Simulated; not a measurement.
The reference is ZrSiO4 (space group I4_1/amd, No. 141; a = 6.616 Å, c = 5.977 Å). Axes: x, y, z lie along a, b, c of the conventional cell.

The values are results of plane-wave PAW DFT at the PBEsol level (unnamed code 420 eV), spin-orbit coupling left out, not measurements.

Base values:

| Item | Value |
|---|---|
| Volume per atom | 10.90 Å³ |

Now apply this change: uniaxial stress, 2 GPa compression along z; all other stress components relax to zero.

Q: Predict the new energy relative to the base.

A: The energy increases by 0.4 meV/atom.

Q: Predict the new volume per atom.

A: The volume per atom shrinks by 0.02 Å³ (10.90 Å³ → 10.88 Å³).

Load acts through the strain it causes; cell and atoms are relaxed under it. Beyond what the load breaks, stability against distortions was not tested.
